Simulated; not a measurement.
Amorphous Si30N41La, 72 atoms at 3.05 g/cm³, one PBE-relaxed geometry, zone centre. Methods: PBE, scalar-relativistic without spin-orbit coupling; r2SCAN, scalar-relativistic without spin-orbit coupling; HSE06, scalar-relativistic without spin-orbit coupling. Plane waves to 420 eV (r2SCAN 500 eV); exact exchange is cut at the cell's faces. All rungs ran without spin polarisation.

It comes from a melt-quench run on a machine-learned potential (CHGNet), relaxed afterwards by DFT. N atoms were pushed apart under 1.9 Å during the dynamics, to hinder bonds among them. The hot cell started wider than the set density and was brought back towards it in steps. It is the lowest in DFT energy of 2 quenches. It is a model cell: composition and starting density were chosen by hand, and all elements were melted together. No dispersion term was used. Its density started from a set value of 3.14 and ended at 3.05 g/cm³. Cooling (nominally 450 K/ps over its main leg) ran many orders faster than in experiment, which tends to leave more defects and strain. Values belong to this one cell and scatter from quench to quench. Volume and shape were free in the relaxation. Stress components on the final sampling reach 3.6 GPa. Cycles of charging lowered its energy after that relaxation.

The relaxation ran on the zone centre alone. At PBE the gap is 2.70 eV on a 2×2×2 Γ-centred mesh, and the spacing at the zone centre alone 2.71 eV.

What zone-centre spacing does r2SCAN give, roughly?

3.11 eV (+0.39 eV against PBE).

What zone-centre spacing does HSE06 give, roughly?

4.01 eV (+1.29 eV against PBE).

The highest filled and the lowest empty state spread over these numbers of atoms (participation numbers): PBE: 15.7 and 36.3; r2SCAN: 15.6 and 34.5; HSE06: 15.6 and 37.8.
